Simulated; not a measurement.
We consider antifluorite K₂O, described by LC-ωPBE (PAW).

Settings: plane-wave cutoff 460 eV, 8×8×8 k mesh, Fermi–Dirac smearing 0.01 eV, scalar-relativistic PAW data made under PBE.

Computed at the level's own relaxed cell.

### Question
Estimate the equilibrium volume per atom, bulk modulus B0, band gap, lattice parameter a and pressure derivative B′ of the bulk modulus that the calculation returns.

### Answer

* **equilibrium volume per atom**: 21.70 Å³/atom
* **bulk modulus B0**: 32.3 GPa
* **band gap**: 8.34 eV (on the SCF k mesh) (indirect)
* **lattice parameter a**: 6.386 Å
* **pressure derivative B′ of the bulk modulus**: 4.4

Measured, for comparison: equilibrium volume per atom 22.26 Å³/atom, lattice constant a 6.440 Å (temperature not stated, not corrected to a static lattice; as tabulated in Syrotyuk et al. (2015), arXiv:1510.06546). Computed (rounded) less measured: equilibrium volume per atom -2.5 %, lattice constant a -0.8 %. A static lattice is as a rule a little smaller and stiffer than an uncorrected measurement, which narrows the difference in the lattice constant a and would widen misses of the other sign.

The computed numbers hold no vibrational or temperature effects.

The program is a quantum-chemistry and plane-wave code.
